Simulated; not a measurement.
Starting geometry of a relaxation of a model of amorphous Zn32O20N8, as a machine-learned potential (CHGNet) and a short ab initio anneal left it, thermal displacements included (the thermostat lags, so the frame can be far hotter than the set 300 K). It is a model cell: composition and starting density were chosen by hand, and all elements were melted together.

```
CELL_PARAMETERS angstrom
      9.22279     0.00000     0.00000
      0.00000     9.22279     0.00000
      0.00000     0.00000     9.22279
ATOMIC_POSITIONS crystal
  Zn 0.08303 0.07961 0.50425
  Zn 0.33193 0.41752 0.83877
  Zn 0.02987 0.81913 0.22798
  Zn 0.95575 0.57960 0.02902
  Zn 0.24775 0.52137 0.09885
  Zn 0.31244 0.98250 0.36265
  Zn 0.88756 0.30246 0.59865
  Zn 0.04404 0.30059 0.89588
  Zn 0.55736 0.06709 0.06075
  Zn 0.54281 0.88984 0.57750
  Zn 0.25789 0.17464 0.07784
  Zn 0.49270 0.80211 0.84423
  Zn 0.69219 0.16201 0.82822
  Zn 0.58202 0.27113 0.51016
  Zn 0.49678 0.55020 0.54589
  Zn 0.29318 0.69719 0.38072
  Zn 0.08541 0.34407 0.28300
  Zn 0.76463 0.75817 0.05855
  Zn 0.60985 0.86069 0.24548
  Zn 0.18903 0.73201 0.81162
  Zn 0.48864 0.35182 0.22482
  Zn 0.87190 0.10474 0.19152
  Zn 0.95594 0.94199 0.84730
  Zn 0.30220 0.04844 0.76573
  Zn 0.97260 0.74232 0.51869
  Zn 0.62266 0.45034 0.87839
  Zn 0.33845 0.20998 0.53154
  Zn 0.77124 0.67436 0.72507
  Zn 0.25305 0.84047 0.07457
  Zn 0.77603 0.97164 0.43447
  Zn 0.14786 0.48998 0.56365
  Zn 0.80965 0.54832 0.35990
  O  0.28706 0.35166 0.20098
  O  0.59383 0.44909 0.36838
  O  0.84797 0.56531 0.55064
  O  0.55661 0.86892 0.02653
  O  0.84200 0.86484 0.63815
  O  0.24774 0.22240 0.86892
  O  0.74198 0.61294 0.92029
  O  0.41381 0.57158 0.95090
  O  0.09759 0.51448 0.92029
  O  0.16994 0.69476 0.57044
  O  0.36118 0.39341 0.61658
  O  0.04302 0.22667 0.11783
  O  0.53927 0.68356 0.69696
  O  0.57450 0.25464 0.99458
  O  0.68123 0.33290 0.68614
  O  0.57114 0.01740 0.74589
  O  0.90329 0.17790 0.80132
  O  0.89074 0.93426 0.06012
  O  0.33450 0.00997 0.14484
  O  0.87082 0.66127 0.20697
  N  0.05020 0.30763 0.47786
  N  0.68199 0.09531 0.30663
  N  0.98330 0.94494 0.37644
  N  0.54503 0.17501 0.32820
  N  0.47107 0.81134 0.39380
  N  0.18862 0.68674 0.19969
  N  0.25889 0.03492 0.56757
  N  0.16066 0.91102 0.87722
```

Method: PBE, scalar-relativistic without spin-orbit coupling (plane waves to 420 eV, PAW). Sampling: the zone centre alone; Fermi-Dirac width 0.02 eV; no spin polarisation. The cell may change its shape at fixed volume.

Neighbours within Zn-Zn 2.68 Å, Zn-O 2.42 Å, Zn-N 2.48 Å, O-O 1.58 Å, O-N 1.64 Å, N-N 1.70 Å count as bonded. Two cations that share two anions don't count as bonded, nor two that share one unless they lie closer than Zn-Zn 2.61 Å.

**Question.** What does the relaxation do?

**Answer.** The energy falls by 195 meV/atom in 27 steps, and the largest force component goes from 3.04 to 0.016 eV/Å. Self-consistency was reached. Stress components of up to 1.8 GPa stay. Mean coordination at one set of cut-offs (metal atoms count anions alone where O, N, F or Cl are present): Zn 3.31 to 3.53, O 3.80 to 4.00, N 4.00 to 4.38.

**Question.** How do the atoms move (Å, apart from the cell's own change and a common shift)?

**Answer.** 
```
atom     dx     dy     dz
----  -----  -----  -----
Zn27  -0.78   1.01  -0.62
O52    0.58  -0.97  -0.15
Zn12  -0.05  -0.87   0.71
O41    0.04   0.17  -0.99
Zn6    0.86   0.42   0.12
Zn17  -0.89   0.32  -0.08
Zn31  -0.91   0.10   0.14
N59    0.15   0.77  -0.34
Zn30   0.23   0.08   0.74
Zn4   -0.01  -0.42  -0.56
Zn5    0.54   0.07   0.41
O48   -0.54   0.25   0.33
Zn21   0.54  -0.39  -0.02
Zn9   -0.48  -0.18  -0.40
Zn10  -0.38   0.02   0.51
Zn15  -0.15   0.53  -0.32
O40    0.19  -0.57   0.05
Zn8   -0.08  -0.58   0.13
O33    0.44   0.02   0.40
Zn16  -0.15   0.57  -0.10
Zn32  -0.41   0.33  -0.22
N56    0.37  -0.24   0.36
N54    0.18  -0.29   0.42
O46    0.44  -0.17   0.22
O50    0.20  -0.46  -0.06
Zn22   0.12  -0.46   0.18
Zn11  -0.21   0.29   0.34
Zn19   0.09  -0.15   0.46
O37    0.04  -0.03   0.48
O43    0.26   0.36  -0.18
Zn20  -0.07  -0.02  -0.46
Zn3   -0.10  -0.41  -0.19
Zn2   -0.29   0.11  -0.31
Zn29  -0.07   0.31  -0.31
Zn14  -0.22   0.33   0.19
O36    0.16  -0.24   0.33
N58    0.25   0.24  -0.24
N57   -0.14   0.02   0.39
Zn1    0.15  -0.09  -0.38
Zn24  -0.16   0.29  -0.21
O39    0.23  -0.31  -0.04
O35    0.16   0.27  -0.20
Zn26  -0.01  -0.29   0.21
N60    0.22   0.08  -0.27
O38   -0.11   0.24   0.21
Zn25   0.06   0.33  -0.03
O44   -0.24  -0.14   0.11
O49   -0.02  -0.27  -0.10
O42   -0.12  -0.09  -0.24
Zn28  -0.18  -0.08  -0.16
Zn13   0.03  -0.20  -0.15
O51    0.07   0.23   0.07
O34    0.08   0.23  -0.06
Zn7   -0.09  -0.20   0.06
Zn23   0.21   0.02  -0.08
O45    0.15   0.14   0.11
Zn18  -0.09   0.02  -0.16
N53   -0.10   0.05  -0.05
O47    0.10  -0.06   0.04
N55   -0.08  -0.07  -0.04
```
